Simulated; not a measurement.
**Antifluorite K₂S**

All values below come from r²SCAN0 (PAW).

Numerical settings: plane-wave cutoff 520 eV, 6×6×6 k mesh, Fermi–Dirac smearing 0.01 eV, scalar-relativistic PAW data made under PBE.

Cell (measured lattice):

```xyz
3
Lattice="0.0000 3.6955 3.6955 3.6955 0.0000 3.6955 3.6955 3.6955 0.0000" Properties=species:S:1:pos:R:3 pbc="T T T"
K      1.8478     1.8478     1.8478
K      5.5433     5.5433     5.5433
S      0.0000     0.0000     0.0000
```

For antifluorite K₂S, the band gap is 4.18 eV (on the SCF k mesh) (indirect) and the smallest direct gap on the k points sampled is 4.38 eV.

Note: cell and atoms aren't relaxed at this level.

Static lattice: no zero-point or thermal effects.
